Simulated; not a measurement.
The starting structures come from a database of crystals and need not be the phases stable at ambient conditions.

Given:

```
CELL_PARAMETERS angstrom
      5.17526     0.00000     0.00000
      0.00000     7.31892     0.00000
      0.00000     3.65946     3.65946
ATOMIC_POSITIONS crystal
  Sn 0.50000 0.00000 0.50000
  Sn 0.00000 0.50000 0.00000
  Sn 0.50000 0.50000 0.50000
  Sn 0.00000 0.00000 0.00000
  O  0.16110 0.66110 0.50000
  O  0.83890 0.33890 0.50000
  O  0.66110 0.83890 0.00000
  O  0.33890 0.16110 0.00000
  O  0.83890 0.16110 0.17780
  O  0.16110 0.83890 0.82220
  O  0.33890 0.33890 0.32220
  O  0.66110 0.66110 0.67780
```

Space group of this cell: Pa-3. The cell is taken as given; by r2SCAN its mean pressure is -9.0 GPa.

Level of theory: r2SCAN (plane waves, PAW).

The current runs along the normal of the first two printed vectors; no spin-orbit coupling. Scaled by the factor s: both lengths across the current (ions clamped). The meshes follow the cell: 6×6×8 and 6×4 across at s = 0.98, 8×8×8 and 6×4 across at s = 1.00, 6×6×8 and 6×4 across at s = 1.02.

| s | mean pressure (GPa) | slowest mid-gap decay constant κ (1/Å) |
|---|---|---|
| 0.98 | -0.5 | 0.150 |
| 1.00 | -9.0 | 0.114 |
| 1.02 | -15.7 | ? |

**Question.** Take the slope of the slowest mid-gap decay constant κ against ln s from the two given rows, extrapolate to s = 1.02, and say what the run there gives.

**Answer.** Slope = (0.150 − 0.114) / ln 0.98 = -1.78 1/Å. The line gives 0.114 + (-1.78) × ln 1.02 = 0.079 1/Å. The run gives 0.077 1/Å, 0.002 1/Å under the line, 5 % of the predicted step.
